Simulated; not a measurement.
Here is the system:

```xyz
2
Lattice="0.0000 1.8044 1.8044 1.8044 0.0000 1.8044 1.8044 1.8044 0.0000" Properties=species:S:1:pos:R:3 pbc="T T T"
N      0.9022     0.9022     0.9022
B      0.0000     0.0000     0.0000
```

A single point on hypothetical zinc blende BiB with a change (Bi → N), its geometry relaxed with r2SCAN.

Computed with plane-wave PAW DFT at the HSE06 level (unnamed code 420 eV), noncollinear with spin-orbit coupling, earlier PAW set. k-mesh 10×10×10 (Γ-centred); smearing 0.01 eV (Fermi–Dirac).

### Question
Predict the band gap and valence-band top at Γ.

### Answer
The band gap is 5.78 eV and the valence-band top at Γ (three highest Kramers pairs, from the VBM) is 0.00, 0.00, -0.02 eV.

Single points use the geometry relaxed with r2SCAN. HSE06 gaps are upper bounds (no full band path). No phonon test of stability was made. The cell was made from BiB by this change: Bi → N.
